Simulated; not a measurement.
Input:

Host crystal: rock-salt PbS, with a band gap (PBE, scalar-relativistic without spin-orbit coupling).

End structure of H on the 1x1 (100) surface of rock-salt PbS (cut with top plane Pb + S), one in a 2x2 cell, started at the site 'bridge Pb-S (span 3.0 Å)':

```yaml
crystal:
  lattice:
    - [8.49728, 0.00000, 0.00000]
    - [0.00000, 8.49728, 0.00000]
    - [0.00000, 0.00000, 25.50000]
  atoms:
    - { symbol: Pb, position: [0.25000, 0.25000, 0.38678] }
    - { symbol: Pb, position: [0.25000, 0.75000, 0.38678] }
    - { symbol: Pb, position: [0.75000, 0.25000, 0.38678] }
    - { symbol: Pb, position: [0.75000, 0.75000, 0.38678] }
    - { symbol: S, position: [0.00000, 0.00000, 0.38555] }
    - { symbol: S, position: [0.00000, 0.50000, 0.38555] }
    - { symbol: S, position: [0.50000, 0.00000, 0.38555] }
    - { symbol: S, position: [0.50000, 0.50000, 0.38555] }
    - { symbol: Pb, position: [0.99980, 0.99980, 0.49210] }
    - { symbol: Pb, position: [0.99970, 0.49981, 0.49964] }
    - { symbol: Pb, position: [0.49981, 0.99970, 0.49964] }
    - { symbol: Pb, position: [0.50024, 0.50024, 0.49585] }
    - { symbol: S, position: [0.24935, 0.24935, 0.50026] }
    - { symbol: S, position: [0.24992, 0.75140, 0.49971] }
    - { symbol: S, position: [0.75140, 0.24992, 0.49971] }
    - { symbol: S, position: [0.75076, 0.75076, 0.50014] }
    - { symbol: Pb, position: [0.25952, 0.25952, 0.61232] }
    - { symbol: Pb, position: [0.25151, 0.73289, 0.61229] }
    - { symbol: Pb, position: [0.73289, 0.25151, 0.61229] }
    - { symbol: Pb, position: [0.74066, 0.74066, 0.61225] }
    - { symbol: S, position: [0.00326, 0.00326, 0.62261] }
    - { symbol: S, position: [0.01005, 0.50966, 0.61577] }
    - { symbol: S, position: [0.50966, 0.01005, 0.61577] }
    - { symbol: S, position: [0.50211, 0.50211, 0.61694] }
    - { symbol: H, position: [0.00418, 0.00418, 0.67585] }
```

Set-up: 25 atoms, 5.8 Å thick at the start under the adsorbate (thin: gaps and levels are the slab's own); mesh 3x3x1; 0.01 eV smearing; dipole correction on; single point; on the structure that PBE left under its start's symmetry; spin-polarised, ending with about 0.1 μB a cell, a value that depends on the mesh; orders that need a larger cell were not tried, no spin-orbit, no U, no dispersion correction. The slab shows no gap over 0.04 eV on its mesh. The program's check for a lower electronic state was not made. At the end it is bonded to S. In PBE it is, or lies within 0.03 eV of, the lowest of the starts that converged; the order may differ at this level.

A negative adsorption energy means that the adsorbate is more stable on the surface than in its reference.

Question: What is the computed work function of the top face (unnamed code with r2SCAN, at the PBE geometry and the start's symmetry)?

Answer: 2.86 eV

Question: Estimate the change of the step from the bottom to the top vacuum level, against the clean slab that r2SCAN, at the PBE geometry and the start's symmetry returns for this input.

Answer: -0.20 eV

Question: Give the adsorption energy against ½ H2(g) at the same level at the level r2SCAN, at the PBE geometry and the start's symmetry.

Answer: 0.89 eV
